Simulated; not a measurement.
LiBH4 (P6₃mc, No. 186, 12 atoms in the cell; start mp-2659898), treated with HSE06 (plane waves, PAW).

Numerical settings: plane-wave cutoff 500 eV, 6×6×4 k mesh (along the axes of the cell as run), gaussian smearing 0.02 eV, scalar-relativistic PAW data made under PBE.

Cell (relaxed with r²SCAN):

LiBH4 is modelled in the hexagonal space group P6₃mc (No. 186), Pearson symbol hP12. Cell: a = 4.1852 Å, b = 4.1852 Å, c = 7.2389 Å, α = 90.00°, β = 90.00°, γ = 120.00°. Li on 2b sees 1 H at 1.886 Å and 6 H at 2.096 Å and 3 B at 2.472 Å. B on 2b has 4 H at 1.212–1.215 Å and 3 Li at 2.472 Å. H1 on 2b sees 1 B at 1.212 Å and 1 Li at 1.886 Å (linear). H2 on 6c is coordinated by 1 B at 1.215 Å and 2 Li at 2.096 Å. (Neighbours: up to the widest gap in distance over summed covalent radii, below 1.35, at either atom; cation-cation and far metal-metal contacts left out.)

Question: Estimate the band gap that the calculation returns.

Answer: 
- band gap = 8.14 eV (on the SCF k mesh)

Note: cell and atoms aren't relaxed at this level (largest force component 0.04 eV/Å, pressure 0.2 GPa).

Static lattice: no zero-point or thermal effects.

A start named mp-… is a Materials Project structure, which need not be a measured phase.
